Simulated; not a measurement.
Base system: K2Sn2O3 (space group R-3m, No. 166; a = 6.022 Å, c = 14.089 Å (hexagonal axes)).

One thing is altered: every O is replaced by F; the structure is relaxed again.

Levels (PAW): PBEsol (420 eV, without spin-orbit coupling); r2SCAN (500 eV, no spin-orbit coupling).

The geometry is relaxed with PBEsol.

- PBEsol pressure: 0.0 GPa

Q: What does r2SCAN give at this geometry for the pressure?

A: The pressure goes from zero to 0.5 GPa.

Single points use the geometry relaxed with PBEsol. Their cutoffs differ, which shifts pressures a little. No phonon test of stability was made. As relaxed here, K2Sn2F3 is a hypothetical phase, not in the database extracts checked. All final runs are without spin polarisation. An odd electron count without spin: K2Sn2F3.
